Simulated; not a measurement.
TaN under a change: strain tensor (xx, yy, zz, yz, xz, xy) = (+0.46, +1.68, −0.45, −0.88, +0.05, +0.97) %

Base system: TaN in the rock salt structure (space group Fm-3m, No. 225; a = 4.4170 Å). Axes: x, y, z lie along the cube axes.

The change: strain tensor (xx, yy, zz, yz, xz, xy) = (+0.46, +1.68, −0.45, −0.88, +0.05, +0.97) %; the atoms relax in the strained cell.

Level of theory: PBE/PAW, spin-orbit coupling left out. k-mesh 18×18×18 (Γ-centred); smearing 0.05 eV (Fermi–Dirac).

Volume per atom: 10.95 Å³ (base 10.77 Å³)
Space group: P-1 (No. 2) (base Fm-3m (No. 225))
Shortest interatomic distance: 2.199 Å (base 2.209 Å)
Energy relative to the base (free energy F): +8.0 meV/atom
Pressure (mean of the normal stresses, compression positive): -5.0 GPa (base 0.0 GPa)
Band gap: zero (base zero)
Stress (xx, yy, zz, yz, xz, xy; compression positive): (-4.7, -10.4, 0.1, 0.9, -0.1, -0.7) GPa (rough)

Final structure:

```
CELL_PARAMETERS angstrom
      0.02231     2.22630     2.17926
      2.21967     0.00199     2.19958
      2.23999     2.26694    -0.01833
ATOMIC_POSITIONS crystal
  N  0.00000 0.00000 0.00000
  Ta 0.50000 0.50000 0.50000
```

Cost of the whole job for the changed cell (relaxation, final SCF and bands): roughly 70 core-seconds.

Without a gap, meshes like the base's 18×18×18 leave anisotropic stresses uncertain by several tenths of a GPa, and small strain energies with them. No phonon test of stability was made. All final runs are without spin polarisation. This is not the structure that TaN has at room temperature and ambient pressure.
